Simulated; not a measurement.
Cubic perovskite PbTiO3 (cubic high-temperature phase), treated with PBE0 (PAW).

Numerical settings: plane-wave cutoff 460 eV, 6×6×6 k mesh, Fermi–Dirac smearing 0.01 eV, no spin polarisation, scalar-relativistic PAW data made under PBE.

The cell is scaled about its equilibrium volume:

```tsv
V (Å³/atom)	P (GPa)	direct gap at Γ (eV)	smallest gap on the k mesh (eV)
11.439	11.92	5.055	3.322
11.740	5.78	4.986	3.372
12.041	0.42	4.914	3.415
12.232	-2.62	4.868	3.438
12.643	-8.37	4.767	3.478
```

The fundamental gap (3.42 eV at the equilibrium volume, on the SCF mesh) lies elsewhere than Γ–Γ.

Note: the relaxation could not lower the start's symmetry, so the cell can be a saddle point above a distorted one.

Spin–orbit coupling is not included.

The program is an electronic-structure code.
